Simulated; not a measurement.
## Sc: uniaxial strain ε_xx = +1.00 %

Consider Sc in the hcp (Mg type) structure (space group P6_3/mmc, No. 194; a = 3.318 Å, c = 5.186 Å; relaxed with 0.1 eV smearing). Axes: x lies along a and z along c of the hexagonal cell.

The change: the cell is stretched by 1.00 % along x with no lateral relaxation, atoms relaxed at fixed cell.

All numbers come from an electronic-structure code, PBE, PAW, cutoff 420 eV, no spin-orbit coupling. Γ-centred 20×20×11 mesh, Fermi–Dirac width 0.1 eV.

| quantity | base | changed | shift |
|---|---|---|---|
| space group | P6_3/mmc (No. 194) | Cmcm (No. 63) | – |
| shortest interatomic distance | 3.224 Å | 3.229 Å | +0.005 Å |
| energy relative to the base (free energy F) | 0 meV/atom | +0.7 meV/atom | +0.7 meV/atom |
| band gap | zero | zero | – |
| stress (xx, yy, zz, yz, xz, xy; compression positive) | – | (-0.9, -0.4, -0.3, 0.0, 0.0, 0.0) GPa | – |

Final structure:

```yaml
crystal:
  lattice:
    - [3.35112, 0.00000, 0.00000]
    - [-1.67556, 2.87342, 0.00000]
    - [0.00000, 0.00000, 5.18600]
  atoms:
    - { symbol: Sc, position: [0.66777, 0.33554, 0.75000] }
    - { symbol: Sc, position: [0.33223, 0.66446, 0.25000] }
```

No phonon test of stability was made. The final runs are not spin-polarised.
